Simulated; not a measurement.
Band offset of AlP/ZnS (110) on AlP by the potential line-up, from a (110) superlattice of 6 layers of AlP and 12 of ZnS (both in the zinc blende type), in-plane lattice that of AlP; the cell holds Al6P6Zn12S12. Offsets are the edge of ZnS less that of AlP.

Levels used, each named beside its values: PBE (plane waves to 420 eV, PAW); HSE06 (plane waves to 420 eV, PAW). Geometries and values that name no level are of the first. No spin–orbit coupling; PBE gaps are too small against experiment. Its k-point mesh 6×5×1, Fermi–Dirac width 0.01 eV. HSE06 ran on meshes of its own (5×4×5); its edges and gaps are taken over the mesh and over extra points off it, mostly where PBE has its edges.

```tsv
quantity (eV)	AlP	ZnS
valence edge over the bulk's mean potential (HSE06)	2.187	1.384
conduction edge over the same (HSE06)	4.504	4.468
```

In the superlattice the mean electrostatic potential energy in ZnS lies +0.117 eV against that in AlP (PBE).

### Question
Work out the offsets and the type of alignment.

### Answer
Valence: 1.384 − (2.187) + (+0.117) = -0.69 eV. Conduction: 4.468 − (4.504) + (+0.117) = +0.08 eV. The junction is type I (straddling).
